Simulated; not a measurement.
The starting structures come from a database of crystals and need not be the phases stable at ambient conditions.

By PBEsol, the system below comes out a metal.

Input:

```yaml
crystal:
  lattice:
    - [2.98250, 0.00000, 0.00000]
    - [0.00000, 2.98250, 0.00000]
    - [0.00000, 0.00000, 2.98250]
  atoms:
    - { symbol: Al, position: [0.00000, 0.00000, 0.00000] }
    - { symbol: Ru, position: [0.50000, 0.50000, 0.50000] }
```

Space group of this cell: Pm-3m, CsCl type. The cell is taken as given; by PBEsol its mean pressure is -1.4 GPa.

Computed with PBEsol (plane waves, PAW).

Varied: the period of the mesh across the current. Costs are rough processor-time ratios of whole runs on one shared host; the tightest setting serves as the reference and is not exact either. The current runs along the normal of (001). The conductance is an average over energies within 0.1 eV of the Fermi level, which smooths out much of the mesh's error; at the Fermi level alone, 10×10 gives 1.21 and 68×68 gives 1.29 × 10¹⁵ S/m².

| setting | rough cost against the tightest | ballistic conductance per area (both spins) (× 10¹⁵ S/m²) |
|---|---|---|
| 10×10 | about 1/20 | 1.28 |
| 22×22 | about 1/6 | 1.27 |
| 38×38 | about 1/3 | 1.27 |
| 68×68 | 1 | 1.28 |

Question: Read off the table, which is the loosest setting from which on the ballistic conductance per area (both spins) stays within 0.064 × 10¹⁵ S/m² of the tightest one?

Answer: 10×10; its cost against the tightest setting's is about 1/20. Every setting of the series meets this tolerance; the loosest misses by 0.0077 × 10¹⁵ S/m².
